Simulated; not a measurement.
Results of PBE-D3(BJ) (plane waves, PAW) for 1T (CdI2-type) CaI2.

**Question.** What does this level give for the interlayer binding energy and layer repeat distance?

**Answer.** 
* **interlayer binding energy**: 12.3 meV/Å²
* **layer repeat distance**: 6.925 Å

Spin–orbit coupling is not included.

It cost roughly 110 core-seconds of CPU time.

The program is a code for electronic structure.
